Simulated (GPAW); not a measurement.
A relaxation of the atoms of CaF2 (fluorite, Fm-3m, with the Ca atom displaced, which lowers the starting symmetry to I4mm; 3 atoms in the cell) with GPAW.

Level of theory: PBE, GPAW PAW datasets PBE (gpaw-data 1.0.1) (plane waves; GPAW).

The change in words: one atom moved by 0.15 angstrom; convergence.density: default → 1e-05 e/electron; single point → relaxation of the atoms at fixed cell (BFGS, fmax 0.001 eV/Å). Reference geometry:
```xyz
3
Lattice="0.0000 2.7437 2.7437 2.7437 0.0000 2.7437 2.7437 2.7437 0.0000" Properties=species:S:1:pos:R:3 pbc="T T T"
Ca     0.0000     0.0000     0.0000
F      1.3718     1.3718     1.3718
F      4.1155     4.1155     4.1155
```

Reference input (self-consistent single point, DFT PBE, plane waves, GPAW PAW datasets PBE (gpaw-data 1.0.1)): mode = pw; ecut = 900 eV; xc = PBE; kpts = 5 5 5; mesh shift (steps) = 0 0 0; occupations.name = fermi-dirac; occupations.width = 0.02 eV; nbands = -4; convergence.forces = 0.001 eV/Å; convergence.bands = -2; symmetry.symmorphic = false; symmetry.tolerance = 0.0005. This run's input differs from it in these lines:

```diff
@@ -1,2 +1,3 @@
 from ase import Atoms
+from ase.optimize import BFGS
 from ase.units import GPa
@@ -8,3 +9,3 @@
                     [2.743650, 2.743650, 0.000000]],
-              positions=[[0.000000, 0.000000, 0.000000],
+              positions=[[0.000000, 0.000000, 0.150001],
                          [1.371825, 1.371825, 1.371825],
@@ -18,3 +19,3 @@
             nbands=-4,
-            convergence={'forces': 0.001, 'bands': -2},
+            convergence={'forces': 0.001, 'density': 1e-05, 'bands': -2},
             symmetry={'symmorphic': False, 'tolerance': 0.0005},
@@ -24,2 +25,8 @@
 atoms.calc = calc
+
+opt = BFGS(atoms, logfile='-')
+converged = opt.run(fmax=0.001, steps=40)
+print('Relaxation converged:', converged)
+print('Cell:', atoms.cell.cellpar().round(4))
+print(atoms.get_scaled_positions().round(5))
```

Log, with long lists cut:

```
     iter     time        total  log10-change:
                         energy   eigst   dens  force
iter:   1 --:--:--   -18.183036   +1.84
iter:   2 --:--:--   -17.969036   +0.54  -1.18
iter:   3 --:--:--   -17.350625   +0.15  -1.23
iter:   4 --:--:--   -17.346644   -0.10  -1.46
iter:   5 --:--:--   -17.890808   -0.17  -1.51
iter:   6 --:--:--   -17.405709   -0.02  -1.51
iter:   7 --:--:--   -17.393782   -0.61  -2.22
iter:   8 --:--:--   -17.399775c  -0.81  -2.43
iter:   9 --:--:--   -17.405108c  -0.75  -2.37
iter:  10 --:--:--   -17.398816c  -0.99  -2.32
iter:  11 --:--:--   -17.393613c  -1.08  -2.42
   [... lines left out ...]
iter:  23 --:--:--   -17.392012c  -1.53  -4.92
iter:  24 --:--:--   -17.392012c  -1.45  -5.60c
iter:  25 --:--:--   -17.392012c  -1.43  -5.64c
iter:  26 --:--:--   -17.392012c  -1.66  -5.52c
iter:  27 --:--:--   -17.392012c  -1.60  -5.45c
iter:  28 --:--:--   -17.392012c  -1.65  -5.76c
   [... 32 lines left out ...]
iter:  61 --:--:--   -17.392012c  -6.93  -8.60c
iter:  62 --:--:--   -17.392012c  -6.98  -8.15c
iter:  63 --:--:--   -17.392012c  -7.15  -8.25c
iter:  64 --:--:--   -17.392012c  -7.01  -9.40c
iter:  65 --:--:--   -17.392012c  -7.41c -9.12c
iter:  66 --:--:--   -17.392012c  -7.61c -9.34c -7.92c
Converged after 66 iterations.

Dipole moment: (-0.000000, -0.000000, -2.670735) |e|*Ang

Energy contributions relative to reference atoms: (reference = -23939.030803)

Kinetic:        +20.223916
Potential:      -18.311738
External:        +0.000000
XC:             -18.771443
Entropy (-ST):   -0.000000
Local:           -0.532747
SIC:             +0.000000
--------------------------
Free energy:    -17.392012
Extrapolated:   -17.392012

Showing only first 2 kpts
 Kpt  Band  Eigenvalues  Occupancy
  0    10      0.58871    2.00000
  0    11      0.58872    2.00000
  0    12      8.04634    0.00000
  0    13      9.95899    0.00000

  1    10      0.59336    2.00000
  1    11      0.60161    2.00000
  1    12      9.20158    0.00000
  1    13      9.93906    0.00000

Fermi level: 2.94649

Gap: 7.232 eV
Transition (v -> c):
   [... lines left out ...]
Direct gap: 7.458 eV
Atomic positions and initial magnetic moments
Free energy:    -17.400178
Fermi level: 2.94649
Gap: 7.236 eV
Direct gap: 7.458 eV
Atomic positions and initial magnetic moments
Free energy:    -17.439107
Fermi level: 2.94649
Gap: 7.262 eV
   [... lines left out ...]

BFGS:    3 --:--:--      -17.439125        0.000154
Relaxation converged: True
Cell: [ 3.8801  3.8801  3.8801 60.     60.     60.    ]
[[0.00912 0.00912 0.99088]
 [0.25911 0.25911 0.24089]
 [0.75911 0.75911 0.74089]]
Energy (eV): -17.439125
Stress tensor:
     0.000513     0.000000     0.000000
     0.000000     0.000513    -0.000000
     0.000000    -0.000000     0.000513
Stress (GPa, Voigt): [ 0.0822  0.0822  0.0822 -0.      0.      0.    ]
```

The run converged. GPAW prints stress with tension positive. 

Summary of the result:
Free energy E − TS (from the program's reference atoms): -17.4391 eV
Top of the valence band (on the code's own zero): 0.80 eV
Gap on the k-point mesh: 7.26 eV
Relaxation steps: 3

At such cutoffs GPAW's stress carries a finite-basis (Pulay) error, which enters relaxed cells too; its log prints stress with tension positive.

The starting cell has typed, rounded lattice constants, without a prior relaxation at this level. Its lattice was rescaled by up to half a per cent. For this run, on top of that: one atom moved by 0.15 angstrom. The relaxation brings the atoms back to the fluorite arrangement, shifted as a whole along z.

Cost on one core of a shared machine: roughly 3 min.
